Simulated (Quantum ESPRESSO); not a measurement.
**Several settings converged on Ni₃Si (P4mm, 4 atoms in the cell)**

```xyz
4
Lattice="3.5276 0.0000 0.0000 0.0000 3.5276 0.0000 0.0000 0.0000 3.5276" Properties=species:S:1:pos:R:3 pbc="T T T"
Si     0.0000     0.0000     0.0500
Ni     0.0000     1.7638     1.7638
Ni     1.7638     0.0000     1.7638
Ni     1.7638     1.7638     0.0000
```

Base method: PBE, PSlibrary PAW (PBE) pseudopotentials (plane waves; Quantum ESPRESSO).

Base settings: ecutwfc = 50 Ry; ecutrho = 300 Ry; occupations = smearing; smearing = gaussian; degauss = 0.0073499 Ry; potentials = {Si: Si.pbe-n-kjpaw_psl.1.0.0.UPF, Ni: Ni.pbe-n-kjpaw_psl.1.0.0.UPF}; K_POINTS = automatic 4 4 4 0 0 0; conv_thr = 1e-10 Ry; mixing_beta = 0.5.

The count of work is k-points × plane waves × bands × iterations; it is no time. Core times come from one kind of shared machine, to one figure; runs under 30 s give none.

**The k-point mesh**

The second cell is the first with its lattice scaled by 0.98.

Only quantities that move along the ladder and can be compared are tabulated.

| K_POINTS | free energy less the last step's (meV/atom) | energy of the compressed cell less the first (meV/atom) | pressure (GPa) | largest difference of a force vector from the last step's (eV/Å) | count of work / last | core time / last (rough) |
|---|---|---|---|---|---|---|
| automatic 2 2 2 0 0 0 | -53.50 | 1.22 | -7.28 | 0.158 | 0.080 | 0.3 |
| automatic 4 4 4 0 0 0 | -4.88 | 14.50 | -4.06 | 0.002 | 0.26 | 0.4 |
| automatic 5 5 5 0 0 0 | -1.19 | 13.78 | -4.19 | 0.005 | 0.27 | 0.6 |
| automatic 7 7 7 0 0 0 | -1.04 | 13.97 | -4.16 | 0.000 | 0.73 | 0.8 |
| automatic 9 9 9 0 0 0 | 0.00 | 14.07 | -4.13 | 0.000 | 1.0 | 1 |

Coarsest K_POINTS that holds the free energy within 2 meV/atom: not settled: the last two steps still differ by 1.0 meV/atom, over half the tolerance, so the ladder does not show it.

Coarsest K_POINTS that holds the energy of the compressed cell less the first within 1 meV/atom of the last step, with all finer ones: automatic 4 4 4 0 0 0, at 0.26 of the last step's count of work and about 0.4 of the last step's time; the step before is off by 13 meV/atom.

Coarsest K_POINTS that holds the pressure within 0.5 GPa of the last step, with all finer ones: automatic 4 4 4 0 0 0, at 0.26 of the last step's count of work and about 0.4 of the last step's time; the step before is off by 3.2 GPa.

**The k-point mesh at a smearing width of 0.02 eV**

In this ladder: degauss = 0.00147 Ry.

Only quantities that move along the ladder and can be compared are tabulated.

```tsv
K_POINTS	free energy less the last step's (meV/atom)	pressure (GPa)	largest difference of a force vector from the last step's (eV/Å)	count of work / last	core time / last (rough)
automatic 3 3 3 0 0 0	35.89	-3.09	0.011	0.030	0.2
automatic 5 5 5 0 0 0	-0.83	-4.23	0.008	0.13	0.4
automatic 7 7 7 0 0 0	-1.72	-4.19	0.000	0.20	0.4
automatic 12 12 12 0 0 0	0.00	-4.15	0.000	1.0	1
```

Coarsest K_POINTS that holds the forces within 0.01 eV/Å of the last step, with all finer ones: automatic 5 5 5 0 0 0, at 0.13 of the last step's count of work and about 0.4 of the last step's time; the step before is off by 0.011 eV/Å.

Coarsest K_POINTS that holds the pressure within 0.2 GPa of the last step, with all finer ones: automatic 5 5 5 0 0 0, at 0.13 of the last step's count of work and about 0.4 of the last step's time; the step before is off by 1.1 GPa.

Coarsest K_POINTS that holds the free energy within 5 meV/atom of the last step, with all finer ones: automatic 5 5 5 0 0 0, at 0.13 of the last step's count of work and about 0.4 of the last step's time; the step before is off by 36 meV/atom.

**The SCF threshold**

The mesh stays at the base's, so the ladder's end is converged at best in this setting alone.

Only quantities that move along the ladder and can be compared are tabulated.

| conv_thr | free energy less the last step's (meV/atom) | largest difference of a force vector from the last step's (eV/Å) | count of work / last | core time / last (rough) |
|---|---|---|---|---|
| 0.0073 Ry | 17.83 | 0.071 | 0.24 | – |
| 7.3e-05 Ry | 0.01 | 0.004 | 0.48 | 0.6 |
| 1e-10 Ry | 0.00 | 0.000 | 0.81 | 0.8 |
| 7.3e-14 Ry | 0.00 | 0.000 | 1.0 | 1 |

Coarsest conv_thr that holds the forces within 0.01 eV/Å of the last step, with all finer ones: 7.3e-05 Ry; the step before is off by 0.071 eV/Å.

Coarsest conv_thr that holds the free energy within 1 meV/atom of the last step, with all finer ones: 7.3e-05 Ry; the step before is off by 18 meV/atom.

On the base run: the starting cell has typed, rounded lattice constants, without a prior relaxation at this level. Its lattice was rescaled by up to half a per cent. One atom was moved a little off its site on purpose. Spin polarisation is off. In the base run, with a pressure of about -4 GPa the cell is away from its equilibrium volume at this level. Without a gap this mesh is coarse (it stands for a supercell whose shortest vector is 14 Å).
